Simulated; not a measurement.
Take SnO in the litharge type structure (space group P4/nmm, No. 129; a = 3.837 Å, c = 4.759 Å) as the base. Axes: x, y, z lie along a, b, c of the conventional cell.

Structures relaxed with PBE-D3(BJ), PAW, 420 eV (no spin-orbit coupling).

Base:

Simulated powder pattern, Cu Kα, λ = 1.54184 Å (kinematic, ideal powder, no thermal factors, no anomalous dispersion; the 14 strongest lines at most, above 2 %, up to 2θ = 90°):

```csv
2θ (°),I/Imax (%),hkl
18.65,3.1,(001)
29.91,100,(101)
33.01,28,(110)
37.81,9.8,(002)
47.38,18,(200)
51.06,28,(112)
57.05,31,(211)
62.15,9.4,(202)
63.46,11,(103)
69.26,5.3,(220)
77.24,6.3,(301)
78.89,4.9,(310)
81.71,4.4,(222)
82.88,10,(213)
```

After one change:

Simulated powder pattern, Cu Kα, λ = 1.54184 Å (kinematic, ideal powder, no thermal factors, no anomalous dispersion; the 18 strongest lines at most, above 2 %, up to 2θ = 90°):

| 2θ (°) | I/Imax (%) |
|---|---|
| 18.23 | 7.5 |
| 28.27 | 100 |
| 31.78 | 84 |
| 33.78 | 49 |
| 36.94 | 20 |
| 43.64 | 21 |
| 50.92 | 50 |
| 53.07 | 11 |
| 54.99 | 34 |
| 58.47 | 11 |
| 61.21 | 22 |
| 61.36 | 13 |
| 63.35 | 8.7 |
| 71.06 | 9.0 |
| 80.08 | 9.0 |
| 82.89 | 8.0 |
| 85.40 | 9.9 |
| 85.54 | 11 |

Problem. Which of these changes matches the shifts?
A. biaxial strain −0.38 %, plane normal [001]
B. tensor shear ε_yz = +1.38 %
C. biaxial strain +1.21 %, plane normal [001]
D. 3 GPa uniaxial compression along x

Solution. D, 3 GPa uniaxial compression along x. Its volume per atom is 17.42 Å³ against 17.52 Å³, and its space group is Pmmn (No. 59).

Only the symmetry that the load breaks is released, and stability is untested.
